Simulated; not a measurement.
**PbI2 (R-3m, No. 166, 6 atoms in the cell; start mp-540789): smallest direct gap on the k points sampled by level of theory**

No measured value is used here.

```json
[
 {"level (code)": "LDA", "value (eV)": "1.93", "cell (Å³/atom)": "39.26"},
 {"level (code)": "PBEsol", "value (eV)": "2.17", "cell (Å³/atom)": "42.24"},
 {"level (code)": "r²SCAN", "value (eV)": "2.78", "cell (Å³/atom)": "45.29"},
 {"level (code)": "r²SCAN+rVV10", "value (eV)": "[?]", "cell (Å³/atom)": "42.43"},
 {"level (code)": "dielectric-dependent PBEsol hybrid", "value (eV)": "[?]", "cell (Å³/atom)": "42.24"},
 {"level (code)": "HSE06", "value (eV)": "2.98", "cell (Å³/atom)": "42.24"},
 {"level (code)": "PBE0", "value (eV)": "3.61", "cell (Å³/atom)": "42.24"},
 {"level (code)": "r²SCAN0", "value (eV)": "3.86", "cell (Å³/atom)": "42.24"}
]
```

**Question.** Fill in the missing entries.

**Answer.** 
- r²SCAN+rVV10, value (eV): 2.60
- dielectric-dependent PBEsol hybrid, value (eV): 3.05

Computed values are for a static lattice. Levels without +SOC have no spin–orbit coupling; where heavier elements are present it shifts gaps, mostly down, and can invert bands.  Values are at the level's own relaxed cell; dielectric-dependent PBEsol hybrid at the PBEsol cell; HSE06 at the PBEsol cell; PBE0 at the PBEsol cell; r²SCAN0 at the PBEsol cell. Cutoffs and k meshes differ between the levels. The program's density-functional and Hartree–Fock values are scalar-relativistic unless marked +SOC, with PAW data made under PBE.

A start named mp-… is a Materials Project structure, which need not be a measured phase.
